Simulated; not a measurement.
Functionals compared on a O vacancy (surface) in a 2x2 cell of the 1x1 (10-10) surface of wurtzite ZnO (cut with top plane O + Zn), in the program (plane waves, PAW). The structure was relaxed with PBE; the other rows are single points on it, each with its references at the same level. The removed O atom is counted as half an O2 molecule (oxygen-rich limit). Cutoff 420 eV (500 eV for r2SCAN). The points keep PBE's geometry, so the relaxation of a polaron and the settling of charge on one site are left out. All three functionals used the same 3x2x1 mesh.

Host crystal: wurtzite ZnO, with a band gap (PBE, scalar-relativistic without spin-orbit coupling).

Model: 63-atom slab, 9.4 Å thick at the start (thin: gaps and levels are the slab's own), 3x2x1 mesh, Fermi-Dirac 0.01 eV, dipole correction, 12 atoms held, the rest relaxed; held to the start's symmetry, so lower structures may exist; spin-polarised from one start with parallel moments (other orders not tried), no spin-orbit, no U. The starting moment vanished. These notes are the PBE run's. r2SCAN: The program's check for a lower electronic state was not made. HSE06: The program's check for a lower electronic state was not made.

```csv
functional,formation energy (eV),magnetic moment of the cell (μB)
PBE,2.89,0.00
r2SCAN,3.38,0.00
HSE06,3.29,0.00
```

The program is an electronic-structure code.
